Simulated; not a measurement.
Consider TaC in the rock salt structure (space group Fm-3m, No. 225).

```yaml
crystal:
  lattice:
    - [0.00000, 2.23115, 2.23115]
    - [2.23115, 0.00000, 2.23115]
    - [2.23115, 2.23115, 0.00000]
  atoms:
    - { symbol: C, position: [0.00000, 0.00000, 0.00000] }
    - { symbol: Ta, position: [0.50000, 0.50000, 0.50000] }
```

The values are results of r2SCAN, without spin-orbit coupling, not measurements.

For the base:

```
Property    Value
--------  -------
Pressure  0.0 GPa
```

Perturbation: an isotropic linear strain of +4.74 %, atoms relaxed at fixed cell.

Problem. What happens to the energy relative to the base?

Solution. The energy increases by 0.205 eV/atom.

Problem. Predict the new pressure.

Solution. The pressure goes from zero to -35.2 GPa.

No phonon test of stability was made. The final runs are not spin-polarised. An odd electron count without spin: TaC.
